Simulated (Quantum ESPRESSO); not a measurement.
## Input and output of a self-consistent single point for CaMoO4 (I4_1/a, 12 atoms in the cell) (Quantum ESPRESSO)

Level of theory: LDA (PZ), GBRV 1.5 ultrasoft (LDA) pseudopotentials (plane waves; Quantum ESPRESSO).

Input as run:

```fortran
&CONTROL
  calculation = 'scf'
  prefix = 'CaMoO4'
  outdir = './tmp'
  pseudo_dir = './'
  tprnfor = .true.
  tstress = .true.
/
&SYSTEM
  ibrav = 0
  nat = 12
  ntyp = 3
  ecutwfc = 40
  ecutrho = 320
  occupations = 'smearing'
  smearing = 'marzari-vanderbilt'
  degauss = 0.0036749
/
&ELECTRONS
  conv_thr = 1.0d-9
  mixing_beta = 0.3
/
ATOMIC_SPECIES
Ca    40.0780  ca_lda_v1.uspp.F.UPF
Mo    95.9500  mo_lda_v1.uspp.F.UPF
O     15.9990  o_lda_v1.2.uspp.F.UPF
ATOMIC_POSITIONS {crystal}
Ca    0.750000000    0.250000000    0.500000000
Ca    0.000000000    0.000000000    0.000000000
Mo    0.250000000    0.750000000    0.500000000
Mo    0.500000000    0.500000000    0.000000000
O     0.577760000    0.982460000    0.891420000
O     0.732460000    0.341040000    0.904700000
O     0.091040000    0.686340000    0.108580000
O     0.436340000    0.827760000    0.095300000
O     0.172240000    0.267540000    0.608580000
O     0.017540000    0.908960000    0.595300000
O     0.658960000    0.563660000    0.391420000
O     0.313660000    0.422240000    0.404700000
K_POINTS {automatic}
5 5 5  0 0 0
CELL_PARAMETERS {bohr}
  -4.935586692     4.935586692    10.798367508
   4.935586692    -4.935586692    10.798367508
   4.935586692     4.935586692   -10.798367508
```

Output (repeated stretches shortened):

```
     Message from routine setup:
     using ibrav=0 with symmetry is DISCOURAGED, use correct ibrav instead
     G-vector sticks info
     --------------------
     sticks:   dense  smooth     PW     G-vecs:    dense   smooth      PW
     Sum        3843    1911    561               101609    35919    5687

     bravais-lattice index     =            0
     lattice parameter (alat)  =      12.8579  a.u.
     unit-cell volume          =    1052.1936 (a.u.)^3
     number of atoms/cell      =           12
     number of atomic types    =            3
     number of electrons       =        96.00
     number of Kohn-Sham states=           58
     kinetic-energy cutoff     =      40.0000  Ry
     charge density cutoff     =     320.0000  Ry
     scf convergence threshold =      1.0E-09
     mixing beta               =       0.3000
     number of iterations used =            8  plain     mixing
     Exchange-correlation= SLA  PZ   NOGX NOGC
                           (   1   1   0   0   0   0   0)

     crystal axes: (cart. coord. in units of alat)
               a(1) = (  -0.383857   0.383857   0.839826 )
               a(2) = (   0.383857  -0.383857   0.839826 )
               a(3) = (   0.383857   0.383857  -0.839826 )

     reciprocal axes: (cart. coord. in units 2 pi/alat)
               b(1) = (  0.000000  1.302567  0.595362 )
               b(2) = (  1.302567  0.000000  0.595362 )
               b(3) = (  1.302567  1.302567  0.000000 )

     ./ca_lda_v1.uspp.F.UPF
     Pseudo is Ultrasoft + core correction, Zval = 10.0
     Using radial grid of  845 points,  6 beta functions with:
     Q(r) pseudized with  8 coefficients,  rinner =    1.500   1.500   1.500
                                                       1.500   1.500

     ./mo_lda_v1.uspp.F.UPF
     Pseudo is Ultrasoft + core correction, Zval = 14.0
     Using radial grid of  889 points,  6 beta functions with:
   [... lines left out ...]
         5        O      tau(   5) = (   0.4975251   0.1868310   0.5616754  )
         6        O      tau(   6) = (   0.1970263   0.4975251   0.1417626  )
         7        O      tau(   7) = (   0.2701895  -0.1868310   0.5616754  )
         8        O      tau(   8) = (   0.1868310  -0.1136678   0.9815882  )
         9        O      tau(   9) = (   0.2701895   0.1970263  -0.1417626  )
        10        O      tau(  10) = (   0.5706883  -0.1136678   0.2781503  )
        11        O      tau(  11) = (   0.1136678   0.1868310   0.6980631  )
        12        O      tau(  12) = (   0.1970263   0.1136678   0.2781503  )

     number of k points=    21  Marzari-Vanderbilt smearing, width (Ry)=  0.0037
                       cart. coord. in units 2pi/alat
        k(    1) = (   0.0000000   0.0000000   0.0000000), wk =   0.0160000
        k(    2) = (   0.2605135   0.2605135   0.0000000), wk =   0.0640000
        k(    3) = (   0.5210269   0.5210269   0.0000000), wk =   0.0640000
   [... 18 lines left out ...]

     Dense  grid:   101609 G-vectors     FFT dimensions: (  80,  80,  80)

     Smooth grid:    35919 G-vectors     FFT dimensions: (  60,  60,  54)

     Initial potential from superposition of free atoms

     starting charge      95.9888, renormalised to      96.0000
     Self-consistent Calculation

     iteration #  1     ecut=    40.00 Ry     beta= 0.30
     Davidson diagonalization with overlap
     ethr =  1.00E-02,  avg # of iterations =  2.0

     negative rho (up, down):  2.102E-04 0.000E+00

     total energy              =    -687.13942402 Ry
     estimated scf accuracy    <       4.67978030 Ry

     iteration #  2     ecut=    40.00 Ry     beta= 0.30
     Davidson diagonalization with overlap
     ethr =  4.87E-03,  avg # of iterations =  2.3

     negative rho (up, down):  1.364E-04 0.000E+00

     total energy              =    -688.09809429 Ry
     estimated scf accuracy    <       0.77299651 Ry

     iteration #  3     ecut=    40.00 Ry     beta= 0.30
     Davidson diagonalization with overlap
     ethr =  8.05E-04,  avg # of iterations =  1.7

     negative rho (up, down):  3.140E-04 0.000E+00

     total energy              =    -688.21469541 Ry
     estimated scf accuracy    <       0.06335989 Ry

   [... 8 blocks of this kind left out ...]

     iteration # 12     ecut=    40.00 Ry     beta= 0.30
     Davidson diagonalization with overlap
     ethr =  3.41E-12,  avg # of iterations =  2.9

     negative rho (up, down):  5.620E-04 0.000E+00

     total energy              =    -688.21566151 Ry
     estimated scf accuracy    <          1.3E-09 Ry

     iteration # 13     ecut=    40.00 Ry     beta= 0.30
     Davidson diagonalization with overlap
     ethr =  1.31E-12,  avg # of iterations =  2.2

     negative rho (up, down):  5.620E-04 0.000E+00
     End of self-consistent calculation

          k = 0.0000 0.0000 0.0000 (  4433 PWs)   bands (ev):

   -54.0282 -54.0258 -30.4569 -30.4399 -28.4074 -28.4074 -28.3997 -28.3997
   -28.3784 -28.3436 -12.0379 -11.8725 -11.8725 -11.8650 -11.8650 -11.7079
   -10.0182  -8.9942  -8.9590  -8.8737  -8.8327  -8.8327  -8.6966  -8.6966
     1.9898   2.3449   2.3580   2.3580   2.4252   2.7547   3.3410   3.5156
     3.5156   3.6080   3.9745   4.1473   4.8695   4.8695   4.9853   5.3845
     5.4815   5.4815   5.5344   5.5344   5.9956   6.3522   6.6899   6.6899
    10.1057  10.5387  10.8733  10.9128  12.2536  12.2536  12.7028  12.7105
    12.7105  12.7726

          k = 0.2605 0.2605 0.0000 (  4480 PWs)   bands (ev):

   -54.0280 -54.0261 -30.4555 -30.4415 -28.4078 -28.4068 -28.4025 -28.4003
   -28.3732 -28.3460 -12.0395 -11.9106 -11.9055 -11.8819 -11.8336 -11.7033
    -9.7702  -9.0783  -8.9755  -8.9170  -8.9077  -8.7707  -8.7510  -8.6963
     2.0517   2.1587   2.3427   2.5959   2.6511   2.9815   3.0730   3.3475
     3.4182   3.6245   4.0214   4.3185   4.6566   4.9192   4.9391   5.2936
     5.4819   5.5830   5.5941   5.6380   6.1528   6.2701   6.3395   6.5662
    10.2673  10.6587  10.7877  11.0090  12.0992  12.1710  12.5514  12.5872
    12.9682  13.3319

   [... 19 blocks of this kind left out ...]

     the Fermi energy is     9.5806 ev

!    total energy              =    -688.21566151 Ry
     estimated scf accuracy    <          1.0E-10 Ry
     smearing contrib. (-TS)   =      -0.00000000 Ry
     internal energy E=F+TS    =    -688.21566151 Ry

     The total energy is F=E-TS. E is the sum of the following terms:
     one-electron contribution =    -248.84962826 Ry
     hartree contribution      =     167.73319929 Ry
     xc contribution           =    -119.12629827 Ry
     ewald contribution        =    -487.97293427 Ry

     convergence has been achieved in  13 iterations

     negative rho (up, down):  5.620E-04 0.000E+00

     Forces acting on atoms (cartesian axes, Ry/au):

     atom    1 type  1   force =    -0.00000000    0.00000000   -0.00000000
     atom    2 type  1   force =    -0.00000000   -0.00000000    0.00000000
     atom    3 type  2   force =    -0.00000000    0.00000000   -0.00000000
     atom    4 type  2   force =     0.00000000    0.00000000    0.00000000
     atom    5 type  3   force =     0.00323973    0.00422305    0.00405871
     atom    6 type  3   force =    -0.00422305    0.00323973    0.00405871
     atom    7 type  3   force =    -0.00323973   -0.00422305    0.00405871
     atom    8 type  3   force =     0.00422305   -0.00323973    0.00405871
     atom    9 type  3   force =    -0.00323973   -0.00422305   -0.00405871
     atom   10 type  3   force =     0.00422305   -0.00323973   -0.00405871
     atom   11 type  3   force =     0.00323973    0.00422305   -0.00405871
     atom   12 type  3   force =    -0.00422305    0.00323973   -0.00405871

     Total force =     0.018932     Total SCF correction =     0.000010

     negative rho (up, down):  5.620E-04 0.000E+00
          total   stress  (Ry/bohr**3)                   (kbar)     P=      -44.49
  -0.00028975  -0.00000000   0.00000000          -42.62       -0.00        0.00
  -0.00000000  -0.00028975  -0.00000000           -0.00      -42.62       -0.00
   0.00000000  -0.00000000  -0.00032772            0.00       -0.00      -48.21

   JOB DONE.
```

The run converged in 13 iterations.

The starting cell comes from a database of published, mostly measured structures (it also holds non-ambient and calculated ones), without a prior relaxation at this level. With a pressure of about -4 GPa the cell is away from its equilibrium volume at this level.

Cost on one core of a shared machine: roughly 4 min.
